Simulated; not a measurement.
composition Si15As, cell Si60As4, first heated far above this temperature, then brought to it, at a temperature that wasn't checked against the liquidus, so perhaps supercooled [in the run: it was liquid; mean temperature 1821 K (target 1840 K); density 2.56 g/cm³; mean pressure -0.5 GPa against a target of 0; one k-point, which a denser mesh shifts by 0.1 GPa in pressure and 0.10 eV/Å in forces]. The solute's share, one atom in sixteen, is far above doping levels in devices. Bonds are counted up to As-As 3.18 Å, As-Si 3.26 Å, Si-Si 3.22 Å.

Problem. What distribution of Si-As-Si angles does PBE give?

Solution. mean 98°, standard deviation 33°.
| angle (°) | p (1/°) |
|---|---|
| 1.5 | 0.0000 |
| 4.5 | 0.0000 |
| 7.5 | 0.0000 |
| 10.5 | 0.0000 |
| 13.5 | 0.0000 |
| 16.5 | 0.0000 |
| 19.5 | 0.0000 |
| 22.5 | 0.0000 |
| 25.5 | 0.0000 |
| 28.5 | 0.0000 |
| 31.5 | 0.0000 |
| 34.5 | 0.0000 |
| 37.5 | 0.0001 |
| 40.5 | 0.0005 |
| 43.5 | 0.0029 |
| 46.5 | 0.0080 |
| 49.5 | 0.0098 |
| 52.5 | 0.0101 |
| 55.5 | 0.0097 |
| 58.5 | 0.0098 |
| 61.5 | 0.0090 |
| 64.5 | 0.0073 |
| 67.5 | 0.0092 |
| 70.5 | 0.0079 |
| 73.5 | 0.0090 |
| 76.5 | 0.0094 |
| 79.5 | 0.0092 |
| 82.5 | 0.0098 |
| 85.5 | 0.0101 |
| 88.5 | 0.0113 |
| 91.5 | 0.0094 |
| 94.5 | 0.0115 |
| 97.5 | 0.0118 |
| 100.5 | 0.0092 |
| 103.5 | 0.0114 |
| 106.5 | 0.0095 |
| 109.5 | 0.0109 |
| 112.5 | 0.0106 |
| 115.5 | 0.0080 |
| 118.5 | 0.0083 |
| 121.5 | 0.0083 |
| 124.5 | 0.0075 |
| 127.5 | 0.0078 |
| 130.5 | 0.0070 |
| 133.5 | 0.0064 |
| 136.5 | 0.0064 |
| 139.5 | 0.0064 |
| 142.5 | 0.0062 |
| 145.5 | 0.0043 |
| 148.5 | 0.0042 |
| 151.5 | 0.0046 |
| 154.5 | 0.0042 |
| 157.5 | 0.0038 |
| 160.5 | 0.0031 |
| 163.5 | 0.0029 |
| 166.5 | 0.0019 |
| 169.5 | 0.0021 |
| 172.5 | 0.0015 |
| 175.5 | 0.0008 |
| 178.5 | 0.0002 |
